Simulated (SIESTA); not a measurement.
**Input and output of a self-consistent single point for Sr (P6_3/mmc, 2 atoms in the cell) (SIESTA)**

Level of theory: GGA PBEsol, numerical atomic orbitals DZP, PseudoDojo PBEsol standard norm-conserving potentials (rewritten from UPF to PSML) (SIESTA 5.4.2).

Input as run:

```
# files in the folder: Sr.psml (PseudoDojo PBEsol standard)
SystemName  Sr
SystemLabel sr

NumberOfAtoms                2
NumberOfSpecies              1
%block ChemicalSpeciesLabel
  1 38 Sr
%endblock ChemicalSpeciesLabel
LatticeConstant              1.0 Ang
%block LatticeVectors
     4.258618000    0.000000000    0.000000000
    -2.129309000    3.688071000    0.000000000
     0.000000000    0.000000000    6.974819000
%endblock LatticeVectors
AtomicCoordinatesFormat      Ang
%block AtomicCoordinatesAndAtomicSpecies
    -0.000002129    2.458715229    1.743704750  1
     2.129311129    1.229355771    5.231114250  1
%endblock AtomicCoordinatesAndAtomicSpecies

XC.functional                GGA
XC.authors                   PBEsol
PAO.BasisSize                DZP
PAO.EnergyShift              0.005 Ry
MeshCutoff                   350 Ry
%block kgrid.MonkhorstPack
   12   0   0  0.0
    0  12   0  0.0
    0   0   7  0.0
%endblock kgrid.MonkhorstPack
OccupationFunction           MP
OccupationMPOrder            0
ElectronicTemperature        0.272 eV

MaxSCFIterations             150
SCF.Mixer.Method             Pulay
SCF.Mixer.Weight             0.1
SCF.Mixer.History            8
SCF.DM.Tolerance             1.0E-04
Diag.ParallelOverK           true
WriteForces                  true
```

Output, abridged:

```
reinit: Reading from file input.fdf

reinit: System Name: Sr
reinit: System Label: sr

coor:   Atomic-coordinates input format  =     Cartesian coordinates
coor:                                          (in Angstroms)

siesta: Atomic coordinates (Bohr) and species
siesta:     -0.00000   4.64630   3.29512  1        1
siesta:      4.02381   2.32315   9.88537  1        2

siesta: System type = bulk

initatomlists: Number of atoms, orbitals, and projectors:      2    18    36

siesta: ******************** Simulation parameters ****************************
redata: Spin configuration                          = none
redata: Time-Reversal Symmetry                      = T
redata: Number of Atomic Species                    =        1
redata: Mesh Cutoff                                 =   350.0000 Ry
redata: Net charge of the system                    =     0.0000 |e|
redata: Min. number of SCF Iter                     =        0
redata: Max. number of SCF Iter                     =      150
redata: SCF convergence failure will abort job
redata: SCF mix quantity                            = Hamiltonian
redata: Mix DM or H after convergence               =   F
redata: Recompute H after scf cycle                 =   F
redata: Mix DM in first SCF step                    =   T
redata: No kicks to SCF
redata: DM Mixing Weight for Kicks                  =     0.5000
redata: Require Harris convergence for SCF          =   F
redata: Harris energy tolerance for SCF             =     0.000100 eV
redata: Require DM convergence for SCF              =   T
redata: DM tolerance for SCF                        =     0.000100
redata: Require EDM convergence for SCF             =   F
redata: EDM tolerance for SCF                       =     0.001000 eV
redata: Require H convergence for SCF               =   T
redata: Hamiltonian tolerance for SCF               =     0.001000 eV
redata: Require (free) Energy convergence for SCF   =   F
redata: (free) Energy tolerance for SCF             =     0.000100 eV
redata: Using DFT-D3 dispersion                     =   F
redata: Using Saved Data (generic)                  =   F
redata: Method of Calculation                       = Diagonalization
redata: Electronic Temperature                      =  3156.4289 K
redata: Number of TDED substeps                     =        3
redata: Dynamics option                             = Single-point calculation
redata: Save all siesta data in one NC              =   F
redata: ***********************************************************************

%block SCF.Mixers
  Pulay
%endblock SCF.Mixers

%block SCF.Mixer.Pulay
  # Mixing method
  method pulay
  variant stable

  # Mixing options
  weight 0.1000
  weight.linear 0.1000
  history 8
%endblock SCF.Mixer.Pulay

DM_history_depth set to one: no extrapolation allowed by default for geometry relaxation
Size of DM history Fstack: 1
Total number of electrons:    20.000000
Total ionic charge:    20.000000

* ProcessorY, Blocksize:    1  19

* Orbital distribution balance (max,min):    18    18

k-point displ. along   1 input, could be:     0.00    0.50
k-point displ. along   2 input, could be:     0.00    0.50
 Kpoints in:          576 . Kpoints trimmed:          516

siesta: k-grid: Number of k-points = 516
siesta: k-points from Monkhorst-Pack grid
siesta: k-cutoff (effective) =    24.412 Ang
siesta: k-point supercell and displacements
siesta: k-grid:    12     0     0      0.000
siesta: k-grid:     0    12     0      0.000
siesta: k-grid:     0     0     7      0.000

diag: Algorithm                                     = D&C
diag: Parallel over k                               =   F
diag: Use parallel 2D distribution                  =   F
diag: Parallel block-size                           = 19
diag: Parallel distribution                         =     1 x     1
diag: Used triangular part                          = Lower
diag: Absolute tolerance                            =  0.100E-15
diag: Orthogonalization factor                      =  0.100E-05
diag: Memory factor                                 =  1.0000

superc: Internal auxiliary supercell:     5 x     5 x     3  =      75
superc: Number of atoms, orbitals, and projectors:    150   1350   2700

                        Single-point calculation

superc: Internal auxiliary supercell:     5 x     5 x     3  =      75
superc: Number of atoms, orbitals, and projectors:    150   1350   2700

outcell: Unit cell vectors (Ang):
        4.258618    0.000000    0.000000
       -2.129309    3.688071    0.000000
        0.000000    0.000000    6.974819

outcell: Cell vector modules (Ang)   :    4.258618    4.258618    6.974819
outcell: Cell angles (23,13,12) (deg):     90.0000     90.0000    120.0000
outcell: Cell volume (Ang**3)        :    109.5471
new_DM -- step:     1
Initializing Density Matrix...

Attempting to read DM from file... Failed...
DM filled with atomic data:

InitMesh: MESH = 48 x 48 x 80 = 184320
InitMesh: Mesh cutoff (required, used) =   350.000   363.593 Ry

stepf: Methfessel-Paxton step function
       Using Hermite-Gauss polynomials of order  0

        iscf     Eharris(eV)        E_KS(eV)     FreeEng(eV)     dDmax    Ef(eV) dHmax(eV)
   scf:    1    -1853.591199    -1859.089513    -1859.152086  0.663155 -3.051133  1.574825
   scf:    2    -1859.119692    -1859.104706    -1859.167311  0.024494 -3.059678  1.378042
   scf:    3    -1859.191629    -1859.152736    -1859.215458  0.153448 -3.116913  0.013534
   scf:    4    -1859.152368    -1859.152570    -1859.215302  0.010216 -3.123004  0.081479
   scf:    5    -1859.152868    -1859.152734    -1859.215468  0.007573 -3.120789  0.003666
   scf:    6    -1859.152732    -1859.152733    -1859.215469  0.000303 -3.120675  0.000399
mix: Pulay -- inversion failed, > SVD [rank/size] 3 / 5
   scf:    7    -1859.152733    -1859.152733    -1859.215469  0.000039 -3.120686  0.000007

SCF Convergence by DM+H criterion
max |DM_out - DM_in|         :     0.0000389965
max |H_out - H_in|      (eV) :     0.0000066434
SCF cycle converged after 7 iterations

Using DM_out to compute the final energy and forces

siesta: E_KS(eV) =            -1859.1527

siesta: E_KS - E_eggbox =     -1859.1527

siesta: Atomic forces (eV/Ang):
     1    0.000002   -0.000001    0.000000
     2   -0.000002    0.000001    0.000000
   Tot    0.000000   -0.000000    0.000000
   Max    0.000002
   Res    0.000001    sqrt( Sum f_i^2 / 3N )
   Max    0.000002    constrained

Stress tensor Voigt[x,y,z,yz,xz,xy] (kbar):      -38.68      -38.68      -36.12       -0.00        0.00        0.00
(Free)E + p*V (eV/cell)    -1856.6292
Target enthalpy (eV/cell)    -1859.2155

siesta: Program's energy decomposition (eV):
siesta: Ebs     =      -455.210630
siesta: Eions   =      3327.338455
siesta: Ena     =      1128.511052
siesta: Ekin    =       489.882806
siesta: Enl     =       276.443864
siesta: Eso     =         0.000000
siesta: Edftu   =         0.000000
siesta: DEna    =        20.035454
siesta: DUscf   =         0.264037
siesta: DUext   =         0.000000
siesta: Ex      =      -410.918936
siesta: Ec      =       -36.032554
siesta: Exc     =      -446.951491
siesta: Eharris =     -1859.152733
siesta: Etot    =     -1859.152733
siesta: FreeEng =     -1859.215469

siesta: Stress tensor (static) (eV/Ang**3):
siesta:    -0.024142    0.000000    0.000000
siesta:     0.000000   -0.024142   -0.000000
siesta:     0.000000   -0.000000   -0.022542

siesta: Cell volume =        109.547104 Ang**3

siesta: Pressure (static):
siesta:                Solid            Molecule  Units
siesta:           0.00025713          0.00025713  Ry/Bohr**3
siesta:           0.02360879          0.02360881  eV/Ang**3
siesta:          37.82545426         37.82548115  kBar
```

The run converged in 7 iterations.

The starting cell comes from a database of computed structures (which also holds hypothetical and non-ambient phases and stackings), without a prior relaxation at this level. Its lattice was rescaled by a random factor within 2.5 % of one. The cell is hcp, whereas strontium is fcc at ambient conditions. The DZP basis generated here has only s and p orbitals on Sr and no 4d, which matters for strontium's bonding, so the energy, stress and pressure can be far from their complete-basis values. The pressure of about 4 GPa places the cell away from equilibrium in this basis only, and shouldn't be read as a real compression of the metal.
